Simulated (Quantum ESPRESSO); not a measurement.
Output of a Quantum ESPRESSO run (abridged):

```
     file Fe.pbe-n-rrkjus_psl.1.0.0.UPF: wavefunction(s)  3D renormalized
     file Co.pbe-n-rrkjus_psl.1.0.0.UPF: wavefunction(s)  3D renormalized
     Message from routine setup:
     using ibrav=0 with symmetry is DISCOURAGED, use correct ibrav instead
     G-vector sticks info
     --------------------
     sticks:   dense  smooth     PW     G-vecs:    dense   smooth      PW
     Sum         725     489    149                14531     8025    1419

     bravais-lattice index     =            0
     lattice parameter (alat)  =       5.2400  a.u.
     unit-cell volume          =     143.8766 (a.u.)^3
     number of atoms/cell      =            2
     number of atomic types    =            2
     number of electrons       =        17.00
     number of Kohn-Sham states=           13
     kinetic-energy cutoff     =      55.0000  Ry
     charge density cutoff     =     330.0000  Ry
     scf convergence threshold =      1.0E-10
     mixing beta               =       0.2000
     number of iterations used =            8  plain     mixing
     Exchange-correlation= PBE
                           (   1   4   3   4   0   0   0)

     crystal axes: (cart. coord. in units of alat)
               a(1) = (   1.000000   0.000000   0.000000 )
               a(2) = (   0.000000   1.000000   0.000000 )
               a(3) = (   0.000000   0.000000   1.000000 )

     reciprocal axes: (cart. coord. in units 2 pi/alat)
               b(1) = (  1.000000  0.000000  0.000000 )
               b(2) = (  0.000000  1.000000  0.000000 )
               b(3) = (  0.000000  0.000000  1.000000 )

     ./Fe.pbe-n-rrkjus_psl.1.0.0.UPF
     Pseudo is Ultrasoft + core correction, Zval =  8.0
     Using radial grid of 1191 points,  6 beta functions with:
     Q(r) pseudized with 0 coefficients

     ./Co.pbe-n-rrkjus_psl.1.0.0.UPF
     Pseudo is Ultrasoft + core correction, Zval =  9.0
     Using radial grid of 1193 points,  6 beta functions with:
     Q(r) pseudized with 0 coefficients

     atomic species   valence    mass     pseudopotential
     Fe                8.00    55.84500     Fe( 1.00)
     Co                9.00    58.93320     Co( 1.00)

     Starting magnetic structure
     atomic species   magnetization
     Fe              0.500
     Co              0.333

     48 Sym. Ops., with inversion, found

   Cartesian axes

     site n.     atom                  positions (alat units)
         1        Fe     tau(   1) = (   0.0000000   0.0000000   0.0000000  )
         2        Co     tau(   2) = (   0.5000000   0.5000000   0.5000000  )

     number of k points=    84  Fermi-Dirac smearing, width (Ry)=  0.0073
                       cart. coord. in units 2pi/alat
        k(    1) = (   0.0000000   0.0000000   0.0000000), wk =   0.0005787
        k(    2) = (   0.0000000   0.0000000   0.0833333), wk =   0.0034722
        k(    3) = (   0.0000000   0.0000000   0.1666667), wk =   0.0034722
   [... 81 lines left out ...]

     Dense  grid:    14531 G-vectors     FFT dimensions: (  32,  32,  32)

     Smooth grid:     8025 G-vectors     FFT dimensions: (  25,  25,  25)

     Initial potential from superposition of free atoms

     starting charge      16.9992, renormalised to      17.0000

     Self-consistent Calculation

     iteration #  1     ecut=    55.00 Ry     beta= 0.20
     Davidson diagonalization with overlap
     ethr =  1.00E-02,  avg # of iterations =  2.3

     total energy              =    -137.02809203 Ry
     estimated scf accuracy    <       1.07875374 Ry

     total magnetization       =     4.55 Bohr mag/cell
     absolute magnetization    =     4.55 Bohr mag/cell

     iteration #  2     ecut=    55.00 Ry     beta= 0.20
     Davidson diagonalization with overlap
     ethr =  6.35E-03,  avg # of iterations =  1.8

     total energy              =    -137.03744629 Ry
     estimated scf accuracy    <       5.93079694 Ry

     total magnetization       =     4.34 Bohr mag/cell
     absolute magnetization    =     4.34 Bohr mag/cell

     iteration #  3     ecut=    55.00 Ry     beta= 0.20
     Davidson diagonalization with overlap
     ethr =  6.35E-03,  avg # of iterations =  1.0

     total energy              =    -137.33603661 Ry
     estimated scf accuracy    <       0.04011046 Ry

     total magnetization       =     4.63 Bohr mag/cell
     absolute magnetization    =     4.63 Bohr mag/cell

   [... 19 blocks of this kind left out ...]

     iteration # 23     ecut=    55.00 Ry     beta= 0.20
     Davidson diagonalization with overlap
     ethr =  2.17E-12,  avg # of iterations =  1.2

     total energy              =    -137.38419858 Ry
     estimated scf accuracy    <          1.6E-10 Ry

     total magnetization       =     4.43 Bohr mag/cell
     absolute magnetization    =     4.65 Bohr mag/cell

     iteration # 24     ecut=    55.00 Ry     beta= 0.20
     Davidson diagonalization with overlap
     ethr =  9.31E-13,  avg # of iterations =  1.5

     Magnetic moment per site  (integrated on atomic sphere of radius R)
     atom   1 (R=0.357)  charge=  6.3386  magn=  2.6862
     atom   2 (R=0.357)  charge=  7.4888  magn=  1.8209

     End of self-consistent calculation

     Number of k-points >= 100: set verbosity='high' to print the bands.

     the Fermi energy is    14.7957 ev

!    total energy              =    -137.38419858 Ry
     estimated scf accuracy    <          1.9E-11 Ry
     smearing contrib. (-TS)   =      -0.00347860 Ry
     internal energy E=F+TS    =    -137.38071998 Ry

     The total energy is F=E-TS. E is the sum of the following terms:
     one-electron contribution =       5.63966784 Ry
     hartree contribution      =      21.19181998 Ry
     xc contribution           =     -63.66099493 Ry
     ewald contribution        =    -100.55121288 Ry

     total magnetization       =     4.43 Bohr mag/cell
     absolute magnetization    =     4.65 Bohr mag/cell

     convergence has been achieved in  24 iterations

     Forces acting on atoms (cartesian axes, Ry/au):

     atom    1 type  1   force =     0.00000000    0.00000000    0.00000000
     atom    2 type  2   force =     0.00000000    0.00000000    0.00000000

     Total force =     0.000000     Total SCF correction =     0.000000

          total   stress  (Ry/bohr**3)                   (kbar)     P=      177.24
   0.00120486   0.00000000   0.00000000          177.24        0.00        0.00
   0.00000000   0.00120486   0.00000000            0.00      177.24        0.00
   0.00000000   0.00000000   0.00120486            0.00        0.00      177.24

   JOB DONE.
```

Write an input that gives this output.

Other spellings and defaults could give the same log, and not every line can be read from it. The input that was run (DFT, PBE, plane waves, PSlibrary ultrasoft (PBE) pseudopotentials):

```fortran
&CONTROL
  calculation = 'scf',
  prefix = 'scf',
  outdir = './work',
  pseudo_dir = './',
  tprnfor = .true.,
  tstress = .true.,
/
&SYSTEM
  ibrav = 0,
  nat = 2,
  ntyp = 2,
  ecutwfc = 55,
  ecutrho = 330,
  occupations = 'smearing',
  smearing = 'fd',
  degauss = 0.0073499,
  nspin = 2,
  starting_magnetization(1) = 0.500,
  starting_magnetization(2) = 0.333,
/
&ELECTRONS
  conv_thr = 1e-10,
  mixing_beta = 0.2,
/
ATOMIC_SPECIES
Fe    55.8450  Fe.pbe-n-rrkjus_psl.1.0.0.UPF
Co    58.9332  Co.pbe-n-rrkjus_psl.1.0.0.UPF
ATOMIC_POSITIONS {crystal}
Fe    0.0000000000    0.0000000000    0.0000000000
Co    0.5000000000    0.5000000000    0.5000000000
K_POINTS {automatic}
12 12 12  0 0 0
CELL_PARAMETERS {angstrom}
   2.7728810000     0.0000000000     0.0000000000
   0.0000000000     2.7728810000     0.0000000000
   0.0000000000     0.0000000000     2.7728810000
```

The starting cell comes from a database of computed structures (which also holds hypothetical and non-ambient phases and stackings), without a prior relaxation at this level. Its lattice was rescaled by a random factor within 2.5 % of one. The magnetic order is the one reached from the typed start; others were not searched systematically. With a pressure of about 18 GPa the cell is away from its equilibrium volume at this level.
